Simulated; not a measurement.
Worked example: self-consistent single point of Sc (P-3m1, 2 atoms in the cell) in the unnamed code.

Method: PBE (plane waves, PAW; the unnamed code).

```yaml
crystal:
  lattice:
    - [1.65996, -2.87514, 0.00000]
    - [1.65996, 2.87514, 0.00000]
    - [0.00000, 0.00000, 5.28581]
  atoms:
    - { symbol: Sc, position: [0.33333, 0.66667, 0.25946] }
    - { symbol: Sc, position: [0.66667, 0.33333, 0.75000] }
```

Reference input (self-consistent single point, DFT, PBE, plane waves, default PAW files): basis.ecutwfc = 420 eV; kpoints.mp_grid.grid = 11 11 6; hamiltonian.xc = pbe; hamiltonian.pseudopotentials = {kind: paw} (the program's default PAW files); scf.occupations.method = fermi_dirac; scf.occupations.width = 0.1 eV. This run's input differs from it in these lines:

Unnamed-code input:
```diff
@@ -12,3 +12,3 @@
   mp_grid:
-    grid: [11, 11, 6]
+    grid: [27, 27, 15]
 hamiltonian:
@@ -20,3 +20,3 @@
     method: fermi_dirac
-    width: 0.1 eV
+    width: 0.3 eV
 output:
```

The program printed (abridged):

```
SCF iter   1: F=—  HF=-4272.120406 eV  |F-HF|=—  |Δ(HF+E_count)|=         —  Δρ=1.88e-3  dr2=1.81e-3  ethr=1.77e-3  ⟨swp⟩=5.0  Hψ=165331  notcnv=0
all-band conjugate gradients solve this SCF's bands
automatic band count: the SCF goes on with 25 bands, as 18 were too few: the levels above may hold too much charge
preconditioner: auto → none
SCF iter   2: F=—  HF=-4272.119471 eV  |F-HF|=—  |Δ(HF+E_count)|=   9.34e-4  Δρ=1.19e-3  dr2=7.53e-4  ethr=8.22e-6  ⟨swp⟩=1.0  Hψ=33920  notcnv=0
   [... lines left out ...]
SCF iter   4: F=—  HF=-4272.119369 eV  |F-HF|=—  |Δ(HF+E_count)|=   7.04e-6  Δρ=1.10e-4  dr2=2.38e-5  ethr=1.45e-7  ⟨swp⟩=2.0  Hψ=28049  notcnv=0
SCF iter   5: F=—  HF=-4272.119365 eV  |F-HF|=—  |Δ(HF+E_count)|=   4.26e-6  Δρ=3.57e-5  dr2=1.89e-6  ethr=1.08e-7  ⟨swp⟩=1.0  Hψ=25496  notcnv=0
SCF iter   6: F=—  HF=-4272.119364 eV  |F-HF|=—  |Δ(HF+E_count)|=   2.91e-7  Δρ=8.90e-6  dr2=1.29e-7  ethr=8.61e-9  ⟨swp⟩=1.3  Hψ=25786  notcnv=0
SCF iter   7: F=-4272.119364 eV  HF=-4272.119364 eV  |F-HF|=2.32e-9  |Δ(HF+E_count)|=   1.23e-8  Δρ=2.42e-6  dr2=3.82e-9  ethr=4.55e-10  ⟨swp⟩=3.6  Hψ=57551  notcnv=0
SCF 1 converged in 7 iterations: F = -4272.119364 eV  dr2 = 3.82e-9
Free energy (F): -4272.119364 eV
Internal energy: -4271.180286 eV  (E = F + TS)
E sigma→0 (E₀):  -4271.649825 eV
Entropy (-TS):   -0.939078 eV (-469.539 meV/atom)
Fermi energy:    9.036187 eV
--- Forces (eV/Å), atoms counted from 1 ---
  atom   1  Sc    -0.00000000    -0.00000000    -0.15899108
  atom   2  Sc    -0.00000000     0.00000000     0.15899108
--- Stress (GPa, compression-positive) ---
        0.144159       0.000000       0.000000
        0.000000       0.144159      -0.000000
        0.000000      -0.000000       0.054852
  P = ⅓ Tr σ = 0.1144 GPa (1.144 kbar)
  The stress holds the Pulay correction. Without it, at fixed plane waves, as pw.x and ABINIT print it: P = 0.0914 GPa
```

The run converged in 7 iterations. Against the reference run the free energy goes down by 223 meV/atom, the pressure goes from -0.97 to 0.11 GPa and the largest force goes from 0.171 to 0.159 eV/Å.

The starting cell has typed, rounded lattice constants, without a prior relaxation at this level. Its lattice was rescaled by up to half a per cent. One atom was moved a little off its site on purpose. The unnamed code's pressure includes its estimate of the finite-basis (Pulay) stress.
